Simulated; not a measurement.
(AlN)13/(TiN)1 rock salt (001) superlattice on TiN (AlN held in this type, which need not be the stable form)

A (001) superlattice of 13 layers of AlN and 1 of TiN (both in the rock salt type), in-plane lattice that of TiN; the cell holds Al13N14Ti1 (AlN held in this type, which need not be the stable form).

Computed with PBE (plane waves to 420 eV, PAW). Scalar-relativistic, without spin–orbit coupling; the runs are not spin-polarised. Its k-point mesh 12×12×2, Fermi–Dirac width 0.05 eV.

- period: 27.89 Å
- in-plane lattice vector: 3.003 Å
- strain of bulk AlN held on this lattice, in plane and along the normal: +4.33 %, then -3.01 %

```
CELL_PARAMETERS angstrom
      3.00284     0.00000     0.00000
      0.00000     3.00284     0.00000
      0.00000     0.00000    27.88768
ATOMIC_POSITIONS crystal
  Al 0.00000 0.00000 0.00073
  N  0.50000 0.50000 0.00202
  Al 0.50000 0.50000 0.07247
  N  0.00000 0.00000 0.07214
  Al 0.00000 0.00000 0.14305
  N  0.50000 0.50000 0.14313
  Al 0.50000 0.50000 0.21388
  N  0.00000 0.00000 0.21386
  Al 0.00000 0.00000 0.28465
  N  0.50000 0.50000 0.28465
  Al 0.50000 0.50000 0.35543
  N  0.00000 0.00000 0.35543
  Al 0.00000 0.00000 0.42621
  N  0.50000 0.50000 0.42621
  Al 0.50000 0.50000 0.49699
  N  0.00000 0.00000 0.49699
  Al 0.00000 0.00000 0.56777
  N  0.50000 0.50000 0.56777
  Al 0.50000 0.50000 0.63853
  N  0.00000 0.00000 0.63856
  Al 0.00000 0.00000 0.70937
  N  0.50000 0.50000 0.70929
  Al 0.50000 0.50000 0.77995
  N  0.00000 0.00000 0.78028
  Al 0.00000 0.00000 0.85169
  N  0.50000 0.50000 0.85040
  Ti 0.50000 0.50000 0.92621
  N  0.00000 0.00000 0.92621
```
